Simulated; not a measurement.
C, response to strain

Base system: C in the diamond structure (space group Fd-3m, No. 227; a = 3.560 Å). Axes: x, y, z lie along the cube axes.

Strains are applied to the cell and any free atomic positions relax.

Calculations: r2SCAN/PAW, no spin-orbit coupling.

Candidates:
(a) tensor shear ε_xy = +0.29 %
(b) tensor shear ε_xy = +1.43 %
(c) tensor shear ε_xy = +0.86 %
(d) tensor shear ε_xy = +0.57 %

Notes on the quantities. energy relative to the base: free energy F.

**Question.** Order them by energy relative to the base, lowest first.

**Answer.** (a) tensor shear ε_xy = +0.29 % (+0.3 meV/atom), (d) tensor shear ε_xy = +0.57 % (+1.3 meV/atom), (c) tensor shear ε_xy = +0.86 % (+3.1 meV/atom), (b) tensor shear ε_xy = +1.43 % (+8.5 meV/atom)

No phonon test of stability was made.
